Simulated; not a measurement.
TiC with two functionals, H interstitial (started 1.69 Å from the nearest host atom)

Start from a 16-atom supercell of TiC in the rock salt structure (space group Fm-3m, No. 225; a = 4.333 Å) at its relaxed geometry.

(Cell as relaxed with PBE.)

Levels (PAW): PBE (420 eV, no SOC); r2SCAN (500 eV, without spin-orbit coupling).

Each level relaxes its own structure.

It is then changed as follows: one H atom is added in an open site, starting 1.69 Å from the nearest host atom, atoms relaxed at fixed cell, starting from a slightly rattled geometry.

```tsv
quantity	PBE	r2SCAN
final site of the added atom	4 Ti at 1.88–1.99 Å (tetrahedral)	1 C at 1.14 Å and 3 Ti at 1.84 Å
pressure	2.5 GPa	4.2 GPa
largest displacement of a host atom from its site in the perfect cell	0.04 Å	0.07 Å
```

The two relaxations end at different sites of the added atom. Each is a local relaxation from a single starting site, so this doesn't show that the functionals prefer different sites, and the other two rows compare H in different sites rather than the functionals alone. PBE's pressure lies 1.7 GPa below r2SCAN's; PBE's largest displacement of a host atom from its site in the perfect cell lies 0.03 Å below r2SCAN's. Neither level is exact; r2SCAN is the comparison here, not a measurement.

The cell is small, so the values are those of an ordered compound at a high defect concentration; dilute-limit values will differ. All final runs are without spin polarisation.
